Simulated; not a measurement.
**HgS, response to strain**

Base system: HgS (space group P3_221, No. 154; made of chains).

```
CELL_PARAMETERS angstrom
      4.14011     0.00000     0.00000
     -2.07006     3.58544     0.00000
      0.00000     0.00000     9.40861
ATOMIC_POSITIONS crystal
  Hg 0.71056 0.00000 0.66667
  Hg 0.00000 0.71056 0.33333
  Hg 0.28944 0.28944 0.00000
  S  0.49956 0.00000 0.16667
  S  0.00000 0.49956 0.83333
  S  0.50044 0.50044 0.50000
```

Cartesian axes are those of the cell as printed.

Strains are applied to the cell and any free atomic positions relax; under biaxial strain the out-of-plane vector relaxes too.

All numbers come from PBEsol/PAW, no SOC, earlier PAW set.

Notes on the quantities. pressure: mean of the normal stresses, compression positive. gap character: the biaxial runs use another setting of the hexagonal cell, so their k with -1/4 is equivalent by symmetry to the base's with 1/4, not a shift of the band edge. These k are points of the 9 × 9 × 4 mesh, so the edge is located only to the mesh spacing.

```csv
variant,electron mass,gap character,pressure
base,"0.40 mₑ along c, 1.4 mₑ across (at Γ)","indirect, k = (0, 0.111, 1/4) in the run's primitive reciprocal basis → Γ",0.00 GPa
"biaxial strain +0.80 %, plane normal [001], relaxed out of plane","0.41 mₑ out of plane, 1.4 mₑ in plane (at Γ)","indirect, k = (0, 0.111, -1/4) in the run's primitive reciprocal basis → Γ",-0.18 GPa
"biaxial strain +4.78 %, plane normal [001], relaxed out of plane","0.43 mₑ out of plane, 1.5 mₑ in plane (at Γ)","indirect, k = (0, 0.111, -1/4) in the run's primitive reciprocal basis → Γ",-0.80 GPa
isotropic strain +4.10 %,"0.41 mₑ along c, 1.5 mₑ across (at Γ)","indirect, Γ–A (67 % along) → Γ",-1.54 GPa
```

With Hg present, leaving out spin-orbit coupling can change the band edges. Effective masses come from finite differences of ±0.01 Å⁻¹. Whether these cells are dynamically stable was not tested. No dispersion term is included in the PBEsol runs.
